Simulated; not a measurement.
Consider KTaO3 in the cubic perovskite structure (space group Pm-3m, No. 221; a = 3.989 Å). Axes: x, y, z lie along the cube axes.

Method: r2SCAN, scalar-relativistic without spin-orbit coupling, earlier PAW set.

Strains are applied to the cell and atomic positions relax only as far as the strained cell's symmetry allows, which keeps every structure centrosymmetric; under biaxial strain the out-of-plane vector relaxes too.

One change was made to it. Results:

The pressure (mean of the normal stresses, compression positive) shrinks by 90.6 kbar (0.1 kbar → -90.5 kbar); the energy grows by 36 meV/atom.

Task: Which change produced these results?
A) isotropic strain +5.40 %
B) uniaxial strain ε_zz = +5.92 %
C) isotropic strain +1.29 %
D) biaxial strain +3.15 %, plane normal [001], relaxed out of plane
E) biaxial strain −4.49 %, plane normal [111], relaxed out of plane

Result: D, biaxial strain +3.15 %, plane normal [001], relaxed out of plane. For comparison, the energy relative to the base in the other runs: uniaxial strain ε_zz = +5.92 % gives +52 meV/atom; isotropic strain +5.40 % gives +182 meV/atom; isotropic strain +1.29 % gives +12 meV/atom; biaxial strain −4.49 %, plane normal [111], relaxed out of plane gives +65 meV/atom.

Polar off-centring of the Ta atoms, which tensile strain favours in such perovskites, was not allowed for and could lower the energies of the stretched cells. No phonon test of stability was made.
